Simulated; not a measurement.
Input of the mobility step, PBEsol, finite-displacement electron-phonon coupling, linearised Boltzmann equation, C (Fd-3m).

Input:
```
crystal:
  lattice:
    - [0.0, 1.7769040303, 1.7769040303]
    - [1.7769040303, 0.0, 1.7769040303]
    - [1.7769040303, 1.7769040303, 0.0]
  atoms:
    - { symbol: C, position: [0.0, 0.0, 0.0] }
    - { symbol: C, position: [0.25, 0.25, 0.25] }
kpoints:
  mp_grid: { grid: [8, 8, 8] }
hamiltonian:
  xc: pbesol
  pseudopotentials: { kind: paw }
scf:
  occupations: { method: fixed }
phonons:
  supercell: [4, 4, 4]
  carrier_mobility: { temperatures: [150, 200, 250, 300, 350, 400, 500, 600] }
```

An excerpt of its output:

```
--- Carrier mobility (electrons): potentials and phonons of a 4×4×4 supercell ---
  scattering by the run's harmonic phonons alone; scattering by impurities, by other carriers and their screening is left out, and so is spin–orbit coupling
  band edge at 17.5203 eV
  valley at (0.0000 0.3689 0.3689), 6 points alike, 0.00 meV above the edge
  a displaced site's charge and quadrupole, each over the dielectric constant: up to 0.000 e and 0.219 e·Å; the charges' sum missed by 0.132 e
  the run chose the mesh 122×122×122 (1.5 steps from a valley's bottom to the thermal energy of 150 K, as the couplings on a denser one leave too little of the memory); type phonons.carrier_mobility.mesh for another
  mobility, cm²/(V·s), of a tensor a third of its trace; what the velocities' spread within the cells of the mesh adds; mean energy transported, in kT; Lorenz number, in (k/e)²:
           mesh  steps/k_T     T (K)         cm⁻³     solution         MRTA        SERTA  in cells    energy    Lorenz
    122×122×122       1.46    150.00          few     5.5276e3     5.4840e3     5.3410e3    7.97 %     1.961     1.904
    122×122×122       1.68    200.00          few     3.4450e3     3.4297e3     3.3392e3    6.03 %     1.958     1.845
    122×122×122       1.88    250.00          few     2.3387e3     2.3298e3     2.2704e3    4.81 %     1.941     1.721
    122×122×122       2.06    300.00          few     1.6498e3     1.6436e3     1.6046e3    3.99 %     1.914     1.565
    122×122×122       2.23    350.00          few     1.1904e3     1.1859e3     1.1604e3    3.40 %     1.879     1.412
    122×122×122       2.38    400.00          few     8.7617e2     8.7277e2     8.5606e2    2.97 %     1.839     1.284
    122×122×122       2.66    500.00          few     5.0519e2     5.0326e2     4.9580e2    2.41 %     1.760     1.127
    122×122×122       2.91    600.00          few     3.1618e2     3.1506e2     3.1143e2    2.06 %     1.696     1.079
       61×61×61       0.73    150.00          few     5.9898e3     5.9389e3     5.9157e3   31.13 %     1.866     1.884
       61×61×61       0.84    200.00          few     3.6238e3     3.6052e3     3.5826e3   24.12 %     1.893     1.849
       61×61×61       0.94    250.00          few     2.4165e3     2.4060e3     2.3875e3   19.45 %     1.898     1.732
       61×61×61       1.03    300.00          few     1.6843e3     1.6774e3     1.6635e3   16.12 %     1.887     1.574
       61×61×61       1.11    350.00          few     1.2064e3     1.2014e3     1.1915e3   13.72 %     1.861     1.419
       61×61×61       1.19    400.00          few     8.8365e2     8.8004e2     8.7316e2   11.97 %     1.828     1.288
       61×61×61       1.33    500.00          few     5.0697e2     5.0496e2     5.0174e2    9.65 %     1.755     1.129
       61×61×61       1.46    600.00          few     3.1660e2     3.1546e2     3.1390e2    8.21 %     1.694     1.080
  SERTA leaves out what is scattered into a state
  not converged in the mesh: from the mesh of half the divisions the mobility moves by up to 8.36 %; 8.0 % of it stand in the velocities' spread within the cells; MRTA moves by up to 8.30 %; SERTA moves by up to 10.76 % and is not to be used
  the changes of the potential over all sites missed a rigid shift's by 0.00 % (the site terms' by 0.43 %)
  the long waves of the potentials, up to 0.766 1/Å, are read off 3 elongated supercells
  the phonons are corrected at the wavevectors of the elongated supercells: the repeat alone misses a frequency there by up to 2.87 %, and what leaves one of them out by up to 1.67 %
```

Scattering by harmonic phonons alone: no impurities, screening or carrier-carrier scattering, bands fixed at 0 K. From the mesh of half the divisions the full solution's mobility moves by up to 8.4 %, most at 150 K, so it isn't converged in the mesh there. The mesh was bound by memory.
